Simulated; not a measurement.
CoPdO2: response to strain

Base system: CoPdO2 (space group R-3m, No. 166; not spin-polarised; relaxed with 0.1 eV smearing).

```
CoPdO2
1.0
    1.43117     0.82629     5.95101
   -1.43117     0.82629     5.95101
    0.00000    -1.65257     5.95101
Pd Co O
1 1 2
Cartesian
  0.00000   0.00000   0.00000
  0.00000   0.00000   8.92652
  0.00000   0.00000   2.01495
  0.00000   0.00000  15.83808
```

Cartesian axes are those of the cell as printed.

Strains are applied to the cell and any free atomic positions relax; under biaxial strain the out-of-plane vector relaxes too.

Levels (PAW): PBE (420 eV, no spin-orbit coupling); r2SCAN (500 eV, without spin-orbit coupling).

The base cell above is that of PBE; each level relaxes its own structures.

Notes on the quantities. pressure: mean of the normal stresses, compression positive.

```json
[
 {"case": "biaxial strain +1.00 %, plane normal [001], relaxed out of plane", "pressure, PBE": "-2.2 GPa", "pressure, r2SCAN": "[?]"},
 {"case": "isotropic strain −3.53 %", "pressure, PBE": "29.0 GPa", "pressure, r2SCAN": "32.9 GPa"},
 {"case": "isotropic strain −3.19 %", "pressure, PBE": "25.4 GPa", "pressure, r2SCAN": "[?]"},
 {"case": "isotropic strain −1.51 %", "pressure, PBE": "10.5 GPa", "pressure, r2SCAN": "12.0 GPa"},
 {"case": "isotropic strain +1.13 %", "pressure, PBE": "-6.3 GPa", "pressure, r2SCAN": "[?]"},
 {"case": "uniaxial strain ε_xx = −4.94 %", "pressure, PBE": "10.5 GPa", "pressure, r2SCAN": "11.8 GPa"},
 {"case": "uniaxial strain ε_yy = +0.36 %", "pressure, PBE": "-0.6 GPa", "pressure, r2SCAN": "[?]"},
 {"case": "uniaxial strain ε_zz = +4.15 %", "pressure, PBE": "-8.5 GPa", "pressure, r2SCAN": "-10.0 GPa"}
]
```

### Question
Complete the table.

### Answer

- biaxial strain +1.00 %, plane normal [001], relaxed out of plane, pressure, r2SCAN: -2.7 GPa
- isotropic strain −3.19 %, pressure, r2SCAN: 28.9 GPa
- isotropic strain +1.13 %, pressure, r2SCAN: -7.3 GPa
- uniaxial strain ε_yy = +0.36 %, pressure, r2SCAN: -0.7 GPa

The two levels differ by at most about 3.9 GPa. Near ties aside, they put the cases in the same order.

Whether these cells are dynamically stable was not tested. Seeded moments were not kept for the base. No Hubbard U is applied and the magnetic state is the run's own (CoPdO2 not spin-polarised; CoPdO2 non-magnetic); other magnetic orders, which need larger cells, were not tried. The final runs are not spin-polarised. With an odd electron count per cell and no spin polarisation, CoPdO2 is a metal here.
